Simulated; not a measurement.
**Several settings converged on Zn (P6_3/mmc, 2 atoms in the cell)**

```xyz
2
Lattice="1.3366 -2.3151 0.0000 1.3366 2.3151 0.0000 0.0000 0.0000 4.9748" Properties=species:S:1:pos:R:3 pbc="T T T"
Zn     1.3366     0.7717     1.2437
Zn     1.3366    -0.7717     3.7311
```

Base method: PBE (plane waves, PAW).

Base settings: basis.ecutwfc = 420 eV; kpoints.mp_grid.grid = 14 14 7; hamiltonian.xc = pbe; hamiltonian.pseudopotentials = {kind: paw} (the program's default PAW files); scf.occupations.method = gaussian; scf.occupations.width = 0.1 eV.

Core times come from one kind of shared machine, to one figure; runs under 30 s give none.

**Zone-centre phonons against the cutoff**

In this ladder: phonons.method = dfpt.

The mesh stays at the base's, so the ladder's end is converged at best in this setting alone.

Frequencies are those of the unrelaxed cell. The 0.0 at 210 eV is that of the acoustic modes: at this far too low cutoff no optical mode comes out with a real, positive frequency, which is an artefact of the basis and no property of Zn.

Only quantities that move along the ladder and can be compared are tabulated.

```csv
basis.ecutwfc,highest zone-centre frequency (cm⁻¹)
210 eV,0.0
250 eV,192.8
295 eV,139.4
355 eV,130.2
420 eV,131.7
505 eV,132.0
630 eV,132.0
```

Coarsest basis.ecutwfc that holds the highest zone-centre frequency within 2 cm⁻¹ of the last step, with all finer ones: 355 eV; the step before is off by 7.4 cm⁻¹.

**The q mesh of the phonons**

In this ladder: kpoints.mp_grid.grid = 12 12 12; phonons.method = dfpt.

Only quantities that move along the ladder and can be compared are tabulated.

Thermal sums run over frequencies interpolated from this q mesh.

| phonons.qmesh | zero-point energy (meV/atom) | vibrational free energy at 300 K (meV/atom) | core time / last (rough) |
|---|---|---|---|
| 1 1 1 | 11.27 | -104.11 | 0.08 |
| 2 2 2 | 20.58 | -56.82 | 0.3 |
| 3 3 3 | 20.25 | -57.33 | 1 |

Coarsest phonons.qmesh that holds the vibrational free energy at 300 K within 2 meV/atom of the last step, with all finer ones: 2 2 2, at about 0.3 of the last step's time; the step before is off by 47 meV/atom.

Coarsest phonons.qmesh that holds the zero-point energy within 1 meV/atom of the last step, with all finer ones: 2 2 2, at about 0.3 of the last step's time; the step before is off by 9.0 meV/atom.

On the base run: the starting cell has typed, rounded lattice constants, without a prior relaxation at this level. Its lattice was rescaled by up to half a per cent.

Keys are those of the program.
